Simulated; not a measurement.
Data:

Host crystal: wurtzite GaN, with a band gap (PBE, scalar-relativistic without spin-orbit coupling).

End structure of Si on the (0001) surface of wurtzite GaN (2x2 Ga adatom at T4; a constructed slab, bottom: 3 H on 4 bottom sites), one in a cell of 36 Å², started at the site 'hollow Ga-Ga-Ga over Ga at depth 2.1 Å':

```yaml
crystal:
  lattice:
    - [6.43695, 0.00000, 0.00000]
    - [-3.21848, 5.57456, 0.00000]
    - [0.00000, 0.00000, 33.00000]
  atoms:
    - { symbol: N, position: [0.33364, 0.16637, 0.32306] }
    - { symbol: N, position: [0.83272, 0.16636, 0.32304] }
    - { symbol: N, position: [0.33364, 0.66728, 0.32304] }
    - { symbol: N, position: [0.83332, 0.66668, 0.32083] }
    - { symbol: Ga, position: [0.16664, 0.33336, 0.34201] }
    - { symbol: Ga, position: [0.67413, 0.34820, 0.34087] }
    - { symbol: Ga, position: [0.15180, 0.82587, 0.34087] }
    - { symbol: Ga, position: [0.67408, 0.82592, 0.34090] }
    - { symbol: N, position: [0.16667, 0.33333, 0.40089] }
    - { symbol: N, position: [0.66667, 0.33333, 0.40089] }
    - { symbol: N, position: [0.16667, 0.83333, 0.40089] }
    - { symbol: N, position: [0.66667, 0.83333, 0.40089] }
    - { symbol: Ga, position: [0.33333, 0.16667, 0.42048] }
    - { symbol: Ga, position: [0.83333, 0.16667, 0.42048] }
    - { symbol: Ga, position: [0.33333, 0.66667, 0.42048] }
    - { symbol: Ga, position: [0.83333, 0.66667, 0.42048] }
    - { symbol: N, position: [0.33311, 0.16689, 0.48007] }
    - { symbol: N, position: [0.83333, 0.16602, 0.48012] }
    - { symbol: N, position: [0.33398, 0.66667, 0.48012] }
    - { symbol: N, position: [0.83289, 0.66711, 0.48017] }
    - { symbol: Ga, position: [0.16645, 0.33355, 0.50076] }
    - { symbol: Ga, position: [0.66613, 0.33186, 0.49962] }
    - { symbol: Ga, position: [0.16814, 0.83387, 0.49962] }
    - { symbol: Ga, position: [0.66598, 0.83402, 0.49985] }
    - { symbol: N, position: [0.16596, 0.33404, 0.56154] }
    - { symbol: N, position: [0.66487, 0.32954, 0.55900] }
    - { symbol: N, position: [0.17047, 0.83513, 0.55900] }
    - { symbol: N, position: [0.66528, 0.83472, 0.55925] }
    - { symbol: Ga, position: [0.33550, 0.16450, 0.57987] }
    - { symbol: Ga, position: [0.82686, 0.16319, 0.58056] }
    - { symbol: Ga, position: [0.33681, 0.67314, 0.58056] }
    - { symbol: Ga, position: [0.83387, 0.66613, 0.57726] }
    - { symbol: N, position: [0.33629, 0.16371, 0.64118] }
    - { symbol: N, position: [0.82635, 0.16124, 0.64200] }
    - { symbol: N, position: [0.33876, 0.67365, 0.64200] }
    - { symbol: N, position: [0.83536, 0.66464, 0.63420] }
    - { symbol: Ga, position: [0.16600, 0.33400, 0.65069] }
    - { symbol: Ga, position: [0.67895, 0.35254, 0.66331] }
    - { symbol: Ga, position: [0.14746, 0.82105, 0.66331] }
    - { symbol: Ga, position: [0.67957, 0.82043, 0.66432] }
    - { symbol: H, position: [0.33201, 0.16799, 0.29198] }
    - { symbol: H, position: [0.83597, 0.16797, 0.29195] }
    - { symbol: H, position: [0.33204, 0.66403, 0.29195] }
    - { symbol: Ga, position: [0.30600, 0.19400, 0.72966] }
    - { symbol: Si, position: [0.82914, 0.67086, 0.72478] }
```

Set-up: 45 atoms, 13.9 Å thick at the start with caps and adatoms under the adsorbate (thin: gaps and levels are the slab's own); mesh 4x4x1; 0.01 eV smearing; dipole correction on; 23 atoms held, the rest relaxed; start symmetry kept, larger cells not searched; spin-polarised, no spin-orbit, no U, no dispersion correction. The starting moment vanished. At the end it is bonded to 3 Ga. In PBE this state lies 0.08 eV over the lowest of the starts that converged ('hollow Ga-Ga-Ga').

A negative adsorption energy means that the adsorbate is more stable on the surface than in its reference.

Predict the adsorption energy against an atom of silicon from the program with PBE.

85 kJ/mol

Estimate the gap of the slab on its k-mesh that PBE returns for this input.

0.43 eV

Estimate the change of the step from the bottom to the top vacuum level, against the clean slab that PBE returns for this input.

0.036 eV

What is the computed highest filled level below the top vacuum level (PBE)?

4.63 eV
